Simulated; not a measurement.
**BeSe: band gap against strain**

BeSe (zinc blende, F-43m, 16.865 Å³/atom at rest) under an equal strain ε in the (001) plane with the normal axis free, as in a coherent film. PBEsol in a plane-wave DFT program (PAW, default set), 420 eV, 11×11×11 Γ-centred mesh, Fermi-Dirac smearing 0.05 eV; ions are relaxed within the symmetry of each cell. Gaps are the smallest over the k-mesh and a band path, without spin-orbit coupling; in all rows the valence edge lies at Γ and the conduction edge at about 1.2 Å⁻¹ from Γ.

Here s stands for strain and Eg for gap.

```csv
strain (%),gap (eV)
-3.00,?
-1.50,2.31
-1.00,2.36
-0.50,2.42
0.00,2.47
```

Task: Fit Eg against s with a straight line, and predict the withheld value at s = -3.00.

Result: Means: s -0.75000, Eg 2.390. About the means, the sum of products is 0.13500 and the sum of squares of s is 1.2500; the slope is their ratio. Least squares gives Eg = 2.471 + 0.1080·s. Residuals (row less fit): 0.001, -0.003, 0.003, -0.001; standard error 0.003 (degrees of freedom: 2). Over these rows the gap moves by 11 ± 0.3 eV per unit strain. At the withheld row, Eg = 2.471 + 0.1080 × (-3.0) = 2.147 eV. The calculation gives 2.14 eV, 0.007 eV below the prediction (2.1 % of the range of Eg in the table). The row lies outside the fitted rows, so this is an extrapolation. The fitted rows scatter only by rounding.

Spin-orbit coupling is left out, which can shift this property for BeSe. Rows are the converged runs of the series near zero and its far end; series whose fitted rows scatter by over a few per cent of the range, as at a crossing or softening among them, aren't shown in this form. Most that stay on the fit to the last digits aren't either.
